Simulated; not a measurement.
Unnamed-code run on TiRu (P1, 2 atoms in the cell): relaxation of the atoms.

Method of the run: PBEsol, default PAW files made with PBE (plane waves; the unnamed code).

The change in words: atoms moved at random; relax: default → atoms; relax.f_tol: default → 0.1 eV/Å. Reference geometry:
```
TiRu
1.0
    3.07000     0.00000     0.00000
    0.00000     3.07000     0.00000
    0.00000     0.00000     3.07000
Ti Ru
1 1
Direct
  0.50000   0.50000   0.50000
  0.00000   0.00000   0.00000
```

Reference input (self-consistent single point, DFT, PBEsol, plane waves, default PAW files made with PBE): basis.ecutwfc = 420 eV; kpoints.mp_grid.grid = 14 14 14; hamiltonian.xc = pbesol; hamiltonian.pseudopotentials = {kind: paw} (the program's default PAW files); scf.occupations.method = fermi_dirac; scf.occupations.width = 0.05 eV. This run's input differs from it in these lines:

Unnamed-code input:
```diff
@@ -7,4 +7,4 @@
   atoms:
-    - { symbol: Ti, position: [0.50000000, 0.50000000, 0.50000000] }
-    - { symbol: Ru, position: [0.00000000, 0.00000000, 0.00000000] }
+    - { symbol: Ti, position: [0.47467900, 0.49871800, 0.49823500] }
+    - { symbol: Ru, position: [0.02532100, 0.00128200, 0.00176500] }
 basis:
@@ -18,2 +18,4 @@
   occupations: { method: fermi_dirac, width: 0.05 }
+relax:
+  f_tol: 0.1
 output:
```

Output (repeated stretches shortened):

```
   [... SCF lines of the steps left out ...]
relax step   1: F+E_penalty+E_count = -8291.83458811 eV  Δ(F+E_penalty+E_count) = +0.000e0 eV  max|allowed force component| = 8.893e-1 eV/Å  Δτ_max = 0.0000 Å  (6 SCF iters, dr2 threshold 1.00e-4 eV, accepted)
relax step   2: F+E_penalty+E_count = -8291.89431795 eV  Δ(F+E_penalty+E_count) = -5.973e-2 eV  max|allowed force component| = 3.147e-1 eV/Å  Δτ_max = 0.0497 Å  (6 SCF iters, dr2 threshold 4.94e-5 eV, accepted)
relax step   3: F+E_penalty+E_count = -8291.90327958 eV  Δ(F+E_penalty+E_count) = -8.962e-3 eV  max|allowed force component| = 3.207e-3 eV/Å  Δτ_max = 0.0281 Å  (6 SCF iters, accepted)
Free energy (F): -8291.903280 eV
Internal energy: -8291.899349 eV  (E = F + TS)
E sigma→0 (E₀):  -8291.901314 eV
Entropy (-TS):   -0.003931 eV (-1.965 meV/atom)
Fermi energy:    19.113770 eV
--- Forces (eV/Å), atoms counted from 1 ---
  atom   1  Ti     0.00320399     0.00021480     0.00029559
  atom   2  Ru    -0.00321001    -0.00021517    -0.00029609
--- Stress (GPa, compression-positive) ---
       -5.258798       0.000000       0.000001
        0.000000      -5.258785       0.000000
        0.000001       0.000000      -5.258785
  P = ⅓ Tr σ = -5.2588 GPa (-52.588 kbar)
  The stress holds the Pulay correction. Without it, at fixed plane waves, as pw.x and ABINIT print it: P = -5.2918 GPa
--- Relaxed structure (3 steps of the walk, 3 accepted, 0 SCFs on fresh bases) ---
  F+E_penalty+E_count = -8291.90327958 eV   max|allowed force component| = 3.207e-3 eV/Å
  atoms:
    - { symbol: Ti, position: [0.4999057342287517, 0.499993681099008, 0.49999130434018807] }
    - { symbol: Ru, position: [9.426577124832919e-5, 6.3189009920423525e-6, 8.695659811911988e-6] }
```

The run converged.  The full log also holds: “iter 5 did not close the SCF: its close was put off for the readings that it lacked (scf_convergence_deferred on its scf_iter line)”. The full log also holds: “iter 5 did not close the SCF: its close was put off for the readings that it lacked (scf_convergence_deferred on its scf_iter line)”.

Summary of the result:
| Property | Result |
|---|---|
| Free energy E − TS (on the zero of these files) | -8291.9033 eV |
| Fermi level (on the code's own zero) | 19.11 eV |
| Pressure | -5.26 GPa |
| Largest force (vector length) | 0.003 eV/Å |
| Relaxation steps | 3 |

The starting cell comes from a database of published, mostly measured structures (it also holds non-ambient and calculated ones), without a prior relaxation at this level. For this run, on top of that: atoms moved at random. Spin polarisation is off. The unnamed code's pressure includes its estimate of the finite-basis (Pulay) stress.

Cost on one core of a shared machine: roughly 6 min.
